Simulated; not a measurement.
Consider Se vacancy in monolayer 1H MoSe2, neutral cell. The step: one Se atom jumps into the vacancy from a nearby Se site; the atom moves 3.11 Å along (-0.94, 0.00, 0.00) of the unit cell; the moving atom starts with neighbours Mo at 2.53, Mo at 2.54, Mo at 2.57; 2 Se at 3.22 Å and ends with Mo at 2.53, Mo at 2.54, Mo at 2.57; 2 Se at 3.22 Å. A PBE band (plane-wave PAW, the Γ point alone, 48 host sites, 27 SCF runs with any check of the saddle's order, static, no finite-size correction) gives a forward barrier of 2.06 eV. The saddle point's order was not checked, and it lies on a symmetry element of the cell, where a band can be held. The charge state is imposed; whether it is stable for some Fermi level was not computed. Forms of the defect that were not tried may lie lower.

Single points at the band's start and saddle point can refine it. Rough cost of one point, in units of the band's mean SCF on the same machine:

| Level | Cost of one point |
|---|---|
| PBE, a 2×2×1 k-point mesh through Γ | about 5 |
| r2SCAN at 500 eV, the Γ point alone | about 2 |

Problem. Which of these move the barrier by more than 0.1 eV, and how far does each move it?

Solution. PBE, a 2×2×1 k-point mesh through Γ: -0.04 eV; r2SCAN at 500 eV, the Γ point alone: +0.21 eV. Each functional is compared with PBE at the same k-points.

The program is an electronic-structure code.
